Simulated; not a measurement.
Consider MgS in the rock salt structure (space group Fm-3m, No. 225).

```
MgS
1.0
    0.00000     2.59100     2.59100
    2.59100     0.00000     2.59100
    2.59100     2.59100     0.00000
Mg S
1 1
Cartesian
  0.00000   0.00000   0.00000
  2.59100   2.59100   2.59100
```

Cartesian axes are those of the cell as printed.

The values are results of PBEsol/PAW, scalar-relativistic without spin-orbit coupling, not measurements.

Before the change:

| Quantity | Value |
|---|---|
| Smallest direct gap | 3.69 eV |
| Valley order | X along ⟨100⟩ 2.73 eV; Γ 3.69 eV |
| Valence-band top at Γ | 0.00, 0.00, 0.00 eV |

Perturbation: compressive biaxial strain of 0.83 % in the plane normal to [111], as in epitaxy on a mismatched substrate; the out-of-plane cell vector and the atoms relax.

Predict the new smallest direct gap, valley order, valence-band top at Γ and out-of-plane strain.

The smallest direct gap goes up by 0.05 eV, from 3.69 eV to 3.74 eV; the valley order (the lowest conduction-band minima on the path, energy above the VBM, named in the base's zone) becomes X along ⟨100⟩ 2.71 eV, all three valleys still equivalent by the threefold axis along [111]; Γ 3.74 eV (base: X along ⟨100⟩ 2.73 eV; Γ 3.69 eV); the valence-band top at Γ (three highest levels, from the VBM) changes from 0.00, 0.00, 0.00 eV to 0.00, 0.00, -0.12 eV; the out-of-plane strain amounts to +0.47 %.

No phonon test of stability was made.
